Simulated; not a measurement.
**BeTe under a change: uniaxial strain ε_zz = −2.50 %**

The parent structure is BeTe in the zinc blende structure (space group F-43m, No. 216; a = 5.554 Å). Axes: x, y, z lie along the cube axes.

It is then changed as follows: uniaxial strain ε_zz = −2.50 %, all other strain components held at zero, atoms relaxed at fixed cell.

Computed with LDA, no spin-orbit coupling. Γ-centred 10×10×10 mesh, Fermi–Dirac width 0.05 eV.

```json
[
 {"quantity": "volume per atom", "base": "21.42 Å³", "changed": "20.88 Å³", "shift": "-0.54 Å³"},
 {"quantity": "space group", "base": "F-43m (No. 216)", "changed": "I-4m2 (No. 119)", "shift": "–"},
 {"quantity": "shortest interatomic distance", "base": "2.405 Å", "changed": "2.385 Å", "shift": "-0.020 Å"},
 {"quantity": "energy relative to the base (free energy F)", "base": "0 meV/atom", "changed": "+4.5 meV/atom", "shift": "+4.5 meV/atom"},
 {"quantity": "pressure (mean of the normal stresses, compression positive)", "base": "0.01 GPa", "changed": "1.70 GPa", "shift": "+1.69 GPa"},
 {"quantity": "band gap", "base": "1.79 eV", "changed": "1.51 eV", "shift": "-0.28 eV"},
 {"quantity": "gap character", "base": "–", "changed": "indirect, Γ → M", "shift": "–"},
 {"quantity": "smallest direct gap", "base": "3.59 eV", "changed": "3.44 eV", "shift": "-0.15 eV"},
 {"quantity": "electron mass", "base": "1.3 mₑ along k, 0.24 mₑ across (at X)", "changed": "1.3 mₑ along k, 0.25 mₑ across (at M)", "shift": "–"},
 {"quantity": "hole mass", "base": "–", "changed": "0.21 mₑ along z, 0.30 mₑ across (at Γ)", "shift": "–"},
 {"quantity": "valence-band top at Γ (three highest levels, from the VBM)", "base": "0.00, 0.00, 0.00 eV", "changed": "0.00, -0.14, -0.14 eV", "shift": "–"},
 {"quantity": "stress (xx, yy, zz, yz, xz, xy; compression positive)", "base": "–", "changed": "(1.19, 1.19, 2.73, 0.00, 0.00, 0.00) GPa", "shift": "–"}
]
```

Final structure:

```
BeTe
1.0
    0.00000     2.77712     2.70769
    2.77712     0.00000     2.70769
    2.77712     2.77712     0.00000
Be Te
1 1
Cartesian
  0.00000   0.00000   0.00000
  1.38856   1.38856   1.35385
```

Spin-orbit coupling, missing from the scalar runs, can matter with Te. Masses are band curvatures over ±0.01 Å⁻¹ around the edge. Along k means along the line from Γ to the band edge. Stability against distortions was not tested. k-point labels follow each cell's own Brillouin zone.
